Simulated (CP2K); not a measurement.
## Several settings converged on Al (Fm-3m, 1 atom in the cell)

```
Al
1.0
    2.87237     0.00000     0.00000
    1.43619     2.48755     0.00000
    1.43619     0.82918     2.34528
Al
1
Direct
  0.00000   0.00000   0.00000
```

Base method: PBEsol, GPW, DZVP-MOLOPT-SR-GTH basis, GTH-PBE potentials (GTH_POTENTIALS) (CP2K).

Base settings: CUTOFF = 400 Ry; REL_CUTOFF = 50 Ry; SMEAR/METHOD = GAUSSIAN; SIGMA = 0.1 eV; KPOINTS/SCHEME = MONKHORST-PACK 5 5 5; XC_FUNCTIONAL = PBE:PBESOL; Al/BASIS_SET = DZVP-MOLOPT-SR-GTH; Al/POTENTIAL = GTH-PBE-q3; METHOD = GPW; EPS_DEFAULT = 1e-10.

**The setting basis**

Level: DFT PBEsol, GPW, basis as in each row, GTH-PBE potentials (from GTH_POTENTIALS for the MOLOPT-SR-GTH sets, from POTENTIAL_UZH for the MOLOPT-PBE-GTH sets).

Moved along: ADDED_MOS, Al/BASIS_SET.

The second cell is the first with its lattice scaled by 0.98.

The mesh stays at the base's, so the ladder's end is converged at best in this setting alone.

The sets are ordered by size and need not be nested.

Only quantities that move along the ladder and can be compared are tabulated.

```tsv
basis (functions)	energy of the compressed cell less the first (meV/atom)	pressure (GPa)
SZV-MOLOPT-SR-GTH (4)	79.76	11.04
DZVP-MOLOPT-PBE-GTH-q3 (13)	18.24	0.28
DZVP-MOLOPT-SR-GTH (13)	17.30	0.18
TZVP-MOLOPT-PBE-GTH-q3 (17)	18.51	0.31
TZVP-MOLOPT-SR-GTH (17)	20.26	0.61
TZV2P-MOLOPT-SR-GTH (22)	20.71	0.68
TZV2P-MOLOPT-PBE-GTH-q3 (29)	18.45	0.30
```

Coarsest basis (functions) that holds the energy of the compressed cell less the first within 2 meV/atom: not settled: the last two steps still differ by 2.3 meV/atom, over half the tolerance, so the ladder does not show it.

Coarsest basis (functions) that holds the pressure within 1 GPa of the last step, with all finer ones: DZVP-MOLOPT-PBE-GTH-q3 (13); the step before is off by 11 GPa.

**The setting rel cutoff**

The second cell is the first with its lattice scaled by 0.98.

The mesh stays at the base's, so the ladder's end is converged at best in this setting alone.

Only quantities that move along the ladder and can be compared are tabulated.

```csv
REL_CUTOFF,free energy less the last step's (meV/atom),energy of the compressed cell less the first (meV/atom),pressure (GPa)
10 Ry,-2.96,17.77,0.26
20 Ry,-0.03,17.31,0.18
30 Ry,-0.01,17.30,0.18
100 Ry,0.00,17.30,0.18
```

Coarsest REL_CUTOFF that holds the energy of the compressed cell less the first within 0.2 meV/atom of the last step, with all finer ones: 20 Ry; the step before is off by 0.47 meV/atom.

Coarsest REL_CUTOFF that holds the pressure within 0.05 GPa of the last step, with all finer ones: 20 Ry; the step before is off by 0.08 GPa.

Coarsest REL_CUTOFF that holds the free energy within 1 meV/atom of the last step, with all finer ones: 20 Ry; the step before is off by 3.0 meV/atom.

The energy difference between the two cells stays within 1 meV/atom of the last step's from 10 Ry on, the total only from 20 Ry on: much of the error is common to both cells and cancels.

On the base run: the starting cell has typed, rounded lattice constants, without a prior relaxation at this level. Its lattice was rescaled by up to half a per cent. Values carry the incompleteness of an atom-centred basis. The potentials were made for another functional than the one used. Without a gap this mesh is coarse (it stands for a supercell whose shortest vector is 14 Å).

Left out of this page: 3 runs of the series outside the window shown, repeating another row's setting, or not comparable.
